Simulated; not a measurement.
zinc blende ZnS, (001) cell, strained to ZnS -1.0% (held in plane at the lattice of ZnS strained by -1 %): strain -1.00 and -1.00 % in plane, +1.14 % along the normal after relaxing.

```xyz
4
Lattice="3.8108 0.0000 0.0000 0.0000 3.8108 0.0000 0.0000 0.0000 5.5055" Properties=species:S:1:pos:R:3 pbc="T T T"
Zn     0.0000     0.0000     0.0000
S      1.9054     0.0000     1.3764
Zn     1.9054     1.9054     2.7528
S      0.0000     1.9054     4.1292
```

Values marked by level come from PBE (plane waves to 420 eV, PAW); r2SCAN (plane waves to 500 eV, PAW); PBE with spin-orbit coupling (plane waves to 420 eV, PAW); HSE06 (plane waves to 420 eV, PAW); HSE06 with spin-orbit coupling (plane waves to 420 eV, PAW). Geometries and values that name no level are of the first. Values not marked SOC have no spin–orbit coupling; PBE gaps are too small against experiment. Its k-point mesh 8×8×6, Fermi–Dirac width 0.01 eV. HSE06 ran on meshes of its own (5×5×4, 5×5×3); its edges and gaps are taken over the mesh and over extra points off it, mostly where PBE has its edges.

All levels ran on one geometry.

```tsv
level	mesh	gap (eV)	valence edge over the mean potential (eV)	conduction edge (eV)
PBE	8×8×6	2.03	2.30	4.33
r2SCAN	8×8×6	2.58	2.02	4.60
HSE06	5×5×4	___	___	___
PBE+SOC	8×8×6	2.00	2.32	4.33
HSE06+SOC	5×5×3	___	___	___
```

### Question
Complete the blanks.

### Answer

- HSE06, gap (eV): 3.24
- HSE06, valence edge over the mean potential (eV): 1.57
- HSE06, conduction edge (eV): 4.81
- HSE06+SOC, gap (eV): 3.21
- HSE06+SOC, valence edge over the mean potential (eV): 1.59
- HSE06+SOC, conduction edge (eV): 4.81
